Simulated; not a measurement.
A zigzag MoS2 nanoribbon, N = 8, bare edges, off equilibrium:

```yaml
crystal:
  lattice:
    - [31.50000, 0.00000, 0.00000]
    - [0.00000, 14.50000, 0.00000]
    - [0.00000, 0.00000, 3.18000]
  atoms:
    - { symbol: S, position: [0.17943, 0.39264, 0.00000], spin: -0.4 }
    - { symbol: S, position: [0.17943, 0.60736, 0.00000], spin: -0.4 }
    - { symbol: Mo, position: [0.20857, 0.50000, 0.50000], spin: -0.4 }
    - { symbol: S, position: [0.26686, 0.39264, 0.50000] }
    - { symbol: S, position: [0.26686, 0.60736, 0.50000] }
    - { symbol: Mo, position: [0.29600, 0.50000, 0.00000] }
    - { symbol: S, position: [0.35429, 0.39264, 0.00000] }
    - { symbol: S, position: [0.35429, 0.60736, 0.00000] }
    - { symbol: Mo, position: [0.38343, 0.50000, 0.50000] }
    - { symbol: S, position: [0.44171, 0.39264, 0.50000] }
    - { symbol: S, position: [0.44171, 0.60736, 0.50000] }
    - { symbol: Mo, position: [0.47086, 0.50000, 0.00000] }
    - { symbol: S, position: [0.52914, 0.39264, 0.00000] }
    - { symbol: S, position: [0.52914, 0.60736, 0.00000] }
    - { symbol: Mo, position: [0.55829, 0.50000, 0.50000] }
    - { symbol: S, position: [0.61657, 0.39264, 0.50000] }
    - { symbol: S, position: [0.61657, 0.60736, 0.50000] }
    - { symbol: Mo, position: [0.64571, 0.50000, 0.00000] }
    - { symbol: S, position: [0.70400, 0.39264, 0.00000] }
    - { symbol: S, position: [0.70400, 0.60736, 0.00000] }
    - { symbol: Mo, position: [0.73314, 0.50000, 0.50000] }
    - { symbol: S, position: [0.79143, 0.39264, 0.50000], spin: 0.4 }
    - { symbol: S, position: [0.79143, 0.60736, 0.50000], spin: 0.4 }
    - { symbol: Mo, position: [0.82057, 0.50000, 0.00000], spin: 0.4 }
```

Method: PBE (plane waves to 420 eV, PAW). Mesh 1×1×20. Collinear spin, started with opposed moments. It repeats along c; a and b span vacuum. An idealised model, cut from the flat sheet. Values not marked SOC lack spin–orbit coupling. No Hubbard term is applied. Fermi–Dirac width 0.05 eV. The two edges differ, and the field of the images 11 Å away isn't corrected.

Question: What forces act on the atoms (eV/Å, in the order given)?

Answer: 
| atom | Fx | Fy | Fz |
|---|---|---|---|
| S1 | -0.073 | 0.549 | 0.000 |
| S2 | -0.073 | -0.549 | 0.000 |
| Mo3 | 0.052 | 0.000 | 0.000 |
| S4 | -0.047 | -0.134 | 0.000 |
| S5 | -0.047 | 0.134 | 0.000 |
| Mo6 | 0.103 | 0.000 | 0.000 |
| S7 | -0.035 | -0.153 | 0.000 |
| S8 | -0.035 | 0.153 | 0.000 |
| Mo9 | 0.041 | 0.000 | 0.000 |
| S10 | -0.021 | -0.142 | 0.000 |
| S11 | -0.021 | 0.142 | 0.000 |
| Mo12 | 0.038 | 0.000 | 0.000 |
| S13 | -0.018 | -0.143 | 0.000 |
| S14 | -0.018 | 0.143 | 0.000 |
| Mo15 | 0.033 | 0.000 | 0.000 |
| S16 | -0.016 | -0.141 | 0.000 |
| S17 | -0.016 | 0.141 | 0.000 |
| Mo18 | 0.048 | 0.000 | 0.000 |
| S19 | 0.012 | -0.118 | 0.000 |
| S20 | 0.012 | 0.118 | 0.000 |
| Mo21 | -0.183 | 0.000 | 0.000 |
| S22 | 0.929 | 0.201 | 0.000 |
| S23 | 0.929 | -0.201 | 0.000 |
| Mo24 | -1.596 | 0.000 | 0.000 |
